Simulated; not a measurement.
# (Si,C): CSi15

A 16-atom cell of (Si,C) started in the diamond structure, site fractions Si 0.938, C 0.062, short-range order -0.07 in the first shell of the mixed sites (0 is random, a negative value favours unlike neighbours), space group F-43m at the end, an ordered arrangement that its symmetry holds.

The mixing enthalpy is taken against the end members in the diamond type, relaxed in the same cell and mesh.

Method: r2SCAN (plane waves to 500 eV, PAW). No spin–orbit coupling. Its k-point mesh 4×4×4, Fermi–Dirac width 0.01 eV.

| Property | Value |
|---|---|
| volume per atom | 18.77 Å³ |
| Si–Si bonds | 2.339 Å on average, from 2.302 to 2.386 (28) |
| C–Si bonds | 2.068 Å on average, from 2.068 to 2.068 (4) |
| mixing enthalpy per site of the mixed sublattice | 117 meV |
| departure of the mean lattice parameter from Vegard's line | -0.2 % |
| r2SCAN gap over the mesh and listed points off it | closed or nearly so |

```xyz
16
Lattice="0.0000 5.3149 5.3149 5.3149 0.0000 5.3149 5.3149 5.3149 0.0000" Properties=species:S:1:pos:R:3 pbc="T T T"
Si     3.9922     3.9802     3.9802
Si     6.7787     6.5087     4.1212
Si     6.7787     4.1212     6.5087
Si     9.1661     6.5087     6.5087
Si     3.9922     6.6497     6.6497
Si     6.6377     9.2951     6.6497
Si     6.6377     6.6497     9.2951
Si     9.1661     9.4362     9.4362
Si     2.6506     2.6575     2.6575
Si     5.3149     5.3218     2.6575
Si     5.3149     2.6575     5.3218
C      7.9724     5.3149     5.3149
Si     2.6575     5.3149     5.3149
Si     5.3149     7.9724     5.3081
Si     5.3149     5.3081     7.9724
Si     7.9793     7.9724     7.9724
```
